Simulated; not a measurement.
The starting structures come from a database of crystals and need not be the phases stable at ambient conditions.

Input:

```yaml
crystal:
  lattice:
    - [-3.24321, 3.24321, 2.03816]
    - [3.24321, -3.24321, 2.03816]
    - [3.24321, 3.24321, -2.03816]
  atoms:
    - { symbol: Cr, position: [0.00000, 0.00000, 0.00000] }
    - { symbol: Au, position: [0.60243, 0.20320, 0.80563] }
    - { symbol: Au, position: [0.39757, 0.79680, 0.19437] }
    - { symbol: Au, position: [0.20320, 0.39757, 0.60077] }
    - { symbol: Au, position: [0.79680, 0.60243, 0.39923] }
```

Space group of this cell: I4/m. The cell is taken as given; by PBEsol its mean pressure is -5.9 GPa.

Signs of the converged moments (0: under 0.4 μB), in the order of the atoms: + 0 0 0 0.

The collinear ferromagnetic order is imposed and was not compared with others. The moments are laid along axes of the conventional cell, in Cartesian components: c = (0.00, 0.00, -1.00); a = (1.00, 0.00, 0.00); a+b = (0.71, -0.71, 0.00). Mesh 14×14×14, Fermi-Dirac width 0.05 eV; energies are free energies at that width, and shape anisotropy is left out.

Q: State the easy direction and the energies of the other directions according to PBEsol with self-consistent spin-orbit coupling.

A: Lowest: in the plane, a and a+b alike within 0.02 meV. E(a) − E(c) = -0.18 meV a cell (-0.33 MJ/m³); E(a+b) − E(c) = -0.18 meV a cell (-0.34 MJ/m³).
